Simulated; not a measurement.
Consider a periodic stack without vacuum, rock-salt PbS (0 0 1) on germanium (0 0 1) (film strained to the substrate, started from cuts of the bulks and a machine-learned relaxation; slabs Ge12 and Pb4S4, which can lie off the formulas): substrate slab Ge12, film Pb4S4, surface cells [[1, 0], [1, 1]] and [[1, 0], [1, 1]], film strained by -4.1 and -4.1 %, outermost planes Ge/Ge and PbS/PbS as cut, which need not be the usual terminations and can put a slab off its formula. Its start:

```yaml
crystal:
  lattice:
    - [4.07294, 0.00000, -0.03424]
    - [0.00000, 4.07294, -0.00710]
    - [-0.24977, 0.28809, 30.61471]
  atoms:
    - { symbol: Ge, position: [0.01099, 0.96549, 0.09501] }
    - { symbol: Ge, position: [0.50541, 0.97532, 0.04756] }
    - { symbol: Ge, position: [0.50378, 0.47706, 0.18796] }
    - { symbol: Ge, position: [0.99976, 0.46430, 0.14110] }
    - { symbol: Ge, position: [0.00090, 0.97648, 0.28186] }
    - { symbol: Ge, position: [0.49642, 0.97559, 0.23486] }
    - { symbol: Ge, position: [0.50205, 0.46982, 0.37613] }
    - { symbol: Ge, position: [0.99635, 0.47397, 0.32892] }
    - { symbol: Ge, position: [0.03647, 0.95663, 0.47007] }
    - { symbol: Ge, position: [0.52695, 0.96661, 0.42326] }
    - { symbol: Ge, position: [0.58248, 0.39648, 0.56362] }
    - { symbol: Ge, position: [0.07232, 0.45140, 0.51664] }
    - { symbol: Pb, position: [0.90638, 0.28616, 0.75663] }
    - { symbol: Pb, position: [0.30427, 0.81382, 0.63996] }
    - { symbol: Pb, position: [0.92327, 0.31406, 0.97416] }
    - { symbol: Pb, position: [0.41430, 0.77913, 0.85544] }
    - { symbol: S, position: [0.39987, 0.76622, 0.74661] }
    - { symbol: S, position: [0.84106, 0.29565, 0.64772] }
    - { symbol: S, position: [0.39611, 0.76534, 0.95961] }
    - { symbol: S, position: [0.91420, 0.25474, 0.86148] }
```

The start was prepared with a machine-learned potential, and the result is one local minimum, with the in-plane cell held and forces under 0.04 eV/Å; the film can end far from its bulk form.

Calculation: PBE (plane waves to 420 eV, PAW). Spin–orbit coupling is left out. Its k-point mesh 6×6×1, Fermi–Dirac width 0.05 eV.

**Question.** Predict the relaxed interface.

**Answer.** 
| Quantity | Value |
|---|---|
| interface area | 16.6 Å² |
| period | 30.69 Å |
| heights between the nearest atoms of the two slabs at the two interfaces | 2.41 and 2.28 Å |
| Ge–Pb contacts across the interfaces within 1.22 times the sum of covalent radii | 2, mean 3.16 Å |
| Ge–S contacts across the interfaces within 1.22 times the sum of covalent radii | 1, mean 2.40 Å |
| spin-polarised check at this geometry | falls back to no moment |
| slope of the mean potential energy in the substrate | +1.5 MV/cm × e |
